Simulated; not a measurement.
A periodic model of hydrogenated liquid or glassy (it is in mid-quench) carbon (C120H32): The frame is taken from the quench, at a set temperature of 1575 K (mean kinetic temperature of the ramp that ends there 1769 K), run with the CHGNet potential and a short-range wall. The volume is set by the preparation, not predicted. It is a model cell: composition and starting density were chosen by hand, and all elements were melted together. Levels lie close to the Fermi energy in this frame, and no moments were tried. The stretch lasted under a few ps.

```
C15H4
1.0
   11.50214     0.00000     0.00000
    0.00000    11.50214     0.00000
    0.00000     0.00000    11.50214
C H
120 32
Cartesian
 10.82963   0.30752   7.27496
  7.00118   8.58286   1.45866
  1.67272   2.91292   9.61252
  7.60153   3.98278   1.73832
  9.04373   3.46588   6.31602
  9.84891   7.12073   8.25884
  3.26949   9.71535  11.25102
  5.79725   9.87199   4.03754
  1.38467   6.53536   2.16268
  7.73238   2.05102   3.24833
  8.93921   1.84160  10.04005
  2.49695   3.81174   8.96148
  5.12589   5.00367   3.64239
  2.21033   5.91594  10.50636
  6.67293   5.83832   6.24376
  4.34462   4.90993   4.72936
  9.05868   3.62706   7.73844
  8.85778  10.07900   2.48284
  0.67798  10.21605   2.40357
  1.12630   0.37612   5.61561
  2.25543   8.48419   4.66373
  3.63596   5.14412   0.59495
  4.20587   5.52513   6.07051
  7.53874   5.49296   1.36613
 10.04735   9.15733   2.99648
  8.00419   9.09564   1.78864
  7.93476   6.09693   6.94011
  3.94077  10.62340   0.50136
  2.70783   0.16226   5.71093
  8.51502  11.37579   2.95624
  8.33783   2.38920   5.74819
  6.13873   6.04986   3.49367
  2.36318   5.40035   0.25408
  9.06724   6.11640   6.05602
  2.99394   9.48962   4.67307
  6.71913   4.85579   8.67706
  2.75978   2.15081   7.16504
  3.94145   7.25403   8.62917
  8.05185   1.01919   2.27242
  4.88828   3.33491   2.01758
  1.39399  10.46517   1.17846
  1.87056   1.12317  11.34000
 10.07746   4.45235   4.28334
  9.84989   2.38858   9.34053
  6.84293   6.27086   4.76192
  7.87559   8.42392   4.95438
  8.78864   6.67869  10.68174
 10.08093   7.12128  11.17282
  0.91736   2.06035   8.68744
  0.80414   7.67075   8.23218
  8.69068   2.03748   0.00718
  3.08498   8.26178   9.28784
  6.51710   6.37114   2.15333
  1.33756   0.36094   0.76946
  8.79120   6.59302   9.13837
  4.63104   0.08577   9.32448
  0.44862   3.47025   3.00964
  2.07225   9.30222   0.52235
 10.77007   0.38855   8.79693
  1.38395   8.07710   0.37228
  5.45359   5.54770   6.84744
  4.17972   4.13581   1.17295
  1.79735   7.96690   9.29101
  3.46428   0.91272   6.69673
  1.48734   6.42580   3.53599
  1.23268   7.24002  10.57727
  7.82666   5.88552   8.34320
  0.63127   7.77198   1.75821
  0.55485   4.19667   1.77587
  2.11306   6.96027   4.58147
  6.75249   2.60959   9.49029
  7.03314   3.90527   9.85906
  3.55944  10.69301   5.14977
  5.78287   3.46355   3.24648
  3.73859   9.26692   9.90212
  0.89980   7.22335   6.80908
  1.38909   1.84854   7.40707
  8.17049   6.87462   4.66082
  6.96545   3.21824   2.79217
  4.81305  10.83631   4.48564
  4.41121  10.21853   8.98408
 11.13702   1.66614   9.12504
  9.68776  11.32031   6.55973
  7.98414   4.36951  10.90770
 11.25912   7.22649  10.27321
  8.76312   1.18477   1.00427
  1.44818   5.39756   1.39255
  1.99851   6.76032   6.06342
  5.07845   1.09275   8.39470
 11.37482   8.82302   2.43376
  7.96001   3.39522   0.37008
 11.22365   7.45529   6.14226
 10.92550   3.38628   3.94125
  8.97015  10.70412   5.38581
  8.82244   9.32929   4.99922
  8.77331   0.16519   4.39492
  4.83237   3.61906   7.87705
  9.40285   4.74454   5.42885
  1.40695   2.29178  10.88509
  4.81966   0.74035   7.00578
 10.16291   9.00502   4.46431
  2.69282   5.30274   9.31352
  1.08913  10.98406   3.39479
  6.27260   8.73643   4.62904
  0.88448  10.71582   4.86053
  5.43588   2.45433   8.60837
  8.03888   5.69994   0.09398
  5.73983   4.54003   7.77952
  3.32974   3.50079   7.81528
  8.17924   1.56516   4.52485
 11.08837   7.38391   8.79006
  7.72168   1.52843   9.41412
 10.00801   6.92584   6.87891
  9.61204   3.79231   8.87893
  0.54585   1.12529   6.64277
  3.23705   6.10408   8.29548
  0.91825   9.25737   5.30985
  6.03081   7.61862   1.68927
  3.01376   5.96639   6.82774
 11.17818   8.62450   5.23331
  6.36103  10.27716   3.10140
  5.10754   7.98921   1.74048
  5.65733   0.97871   6.37041
  8.59728   7.01499   3.71412
 10.39752   6.44198   0.40814
  4.82702   0.39565  10.29488
  5.70895   8.07631   5.19225
  1.37900   5.38723   3.88260
  5.20025   2.58674   1.29445
  5.05168   0.43661   3.91624
  9.01363  10.98386   7.30289
  8.02742   7.42102  10.80840
  1.43833   3.56664   3.37960
 10.97162   2.76876   4.81576
  0.20760   3.60932   0.80387
 10.41793   4.60100   9.10100
  0.63594   1.11484   1.20546
  4.78060   7.73744   8.48771
  1.27895   9.37987   6.35717
  4.19382   5.95881   0.11115
  1.13864   0.60632   3.06691
  9.74830   5.08534   3.47130
  4.58473   9.65621   7.90192
  3.71047  11.06439   1.44136
  3.98161   3.90386   4.83467
  7.48471   1.98313   6.35936
  5.49250   2.69209   3.93666
  7.65876   0.48546   9.11358
  4.82065   8.97639  10.42243
  9.78208   0.67922   0.94176
 10.02223  11.33254   9.38556
  5.05000  10.81273   0.91610
```

Calculation: PBE-D3(BJ), scalar-relativistic without spin-orbit coupling (plane waves to 420 eV, PAW). Sampling: one k-point at (1/4, 1/4, 1/4); Fermi-Dirac width 0.1 eV; no spin polarisation. One k-point is coarse where levels lie close to the Fermi energy, as here: forces can move by some tenths of an eV/Å on a denser mesh.

### Question
What static pressure (without the ions' kinetic part) does the frame have on this sampling and cutoff?

### Answer
0.49 GPa

### Question
Which atoms bear the largest forces, and how large is the r.m.s. force component?

### Answer
C26 (11.21 eV/Å along [0.69, 0.69, 0.22]), C74 (10.45 eV/Å along [-0.93, 0.33, 0.16]), C79 (10.41 eV/Å along [0.96, 0.04, -0.29]), C97 (9.19 eV/Å along [-0.31, -0.86, 0.40]), C52 (8.41 eV/Å along [0.52, -0.69, -0.50]), C44 (8.39 eV/Å along [0.93, 0.26, -0.26]), C75 (8.08 eV/Å along [0.65, 0.41, 0.64]), C38 (7.77 eV/Å along [-0.83, 0.42, 0.37]). The r.m.s. component is 2.46 eV/Å.
